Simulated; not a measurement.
Ti3SiC2, response to strain

Base system: Ti3SiC2 (space group P6_3/mmc, No. 194; a = 3.0728 Å, c = 17.7228 Å). Axes: x lies along a and z along c of the hexagonal cell.

Strains are applied to the cell and any free atomic positions relax; under biaxial strain the out-of-plane vector relaxes too; under stress the whole cell relaxes.

Method: plane-wave PAW DFT at the PBE level (unnamed code 420 eV), no SOC.

Notes on the quantities. pressure: mean of the normal stresses, compression positive.

```tsv
case	pressure	volume per atom	space group
base	0.0 GPa	12.08 Å³	P6_3/mmc (No. 194)
biaxial strain −1.01 %, plane normal [001], relaxed out of plane	[?]	11.90 Å³	P6_3/mmc (No. 194)
biaxial strain +1.37 %, plane normal [001], relaxed out of plane	[?]	12.31 Å³	P6_3/mmc (No. 194)
isotropic strain −1.17 %	[?]	11.66 Å³	P6_3/mmc (No. 194)
isotropic strain +1.88 %	-9.1 GPa	12.77 Å³	P6_3/mmc (No. 194)
uniaxial strain ε_xx = −4.34 %	9.1 GPa	11.55 Å³	Cmcm (No. 63)
uniaxial strain ε_xx = +4.21 %	-6.8 GPa	12.58 Å³	Cmcm (No. 63)
uniaxial stress, 2 GPa compression along x	–	[?]	Cmcm (No. 63)
```

Task: Complete the table.

Result: 
- biaxial strain −1.01 %, plane normal [001], relaxed out of plane, pressure: 2.7 GPa
- biaxial strain +1.37 %, plane normal [001], relaxed out of plane, pressure: -3.4 GPa
- isotropic strain −1.17 %, pressure: 7.0 GPa
- uniaxial stress, 2 GPa compression along x, volume per atom: 12.03 Å³

Without a gap, meshes like the base's 14×14×3 leave anisotropic stresses uncertain by several tenths of a GPa, and small strain energies with them. Stability under load was not tested beyond the relaxation. All final runs are without spin polarisation.
